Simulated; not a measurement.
## Magnetic orders in RbMnF3

Base system: RbMnF₃ in the cubic perovskite structure (space group Pm-3m, No. 221; ferromagnetic).

```xyz
5
Lattice="4.2225 0.0000 0.0000 0.0000 4.2225 0.0000 0.0000 0.0000 4.2225" Properties=species:S:1:pos:R:3 pbc="T T T"
Rb     0.0000     0.0000     0.0000
Mn     2.1113     2.1113     2.1113
F      2.1113     0.0000     2.1113
F      0.0000     2.1113     2.1113
F      2.1113     2.1113     0.0000
```

Each order is relaxed in cell and atoms; arrows give the starting signs on the magnetic atoms.

Method: PBEsol, PAW, cutoff 420 eV, no spin-orbit coupling.

Base values:

The band gap is 1.37 eV.

Problem. The aim is a band gap between 2.00 eV and 2.11 eV. Which of these changes reaches it?
A. ↑↓ start, q = (1/2, 1/2, 1/2), 10 atoms
B. ↑↓ start, q = (0, 1/2, 1/2), 10 atoms
C. ↑↓ start, q = (0, 0, 1/2), 10 atoms
D. non-magnetic

Solution. B, ↑↓ start, q = (0, 1/2, 1/2), 10 atoms. It gives 2.07 eV; ↑↓ start, q = (0, 0, 1/2), 10 atoms gives 1.54 eV; non-magnetic gives zero; ↑↓ start, q = (1/2, 1/2, 1/2), 10 atoms gives 2.62 eV. Changes not listed may reach it too

The magnetic state is the one reached from the starting moments; the real material's order can differ, and small cells can't hold many antiferromagnetic ones. Stability against distortions was not tested. No Hubbard U is applied, and correlation can decide whether such a compound is a metal. Spin-polarised in the final run: ↑↓ start, q = (0, 0, 1/2), 10 atoms, base, ↑↓ start, q = (0, 1/2, 1/2), 10 atoms and ↑↓ start, q = (1/2, 1/2, 1/2), 10 atoms; the other runs are not. Many cubic perovskites are stable only at high temperature; tilts and polar distortions were not tested.
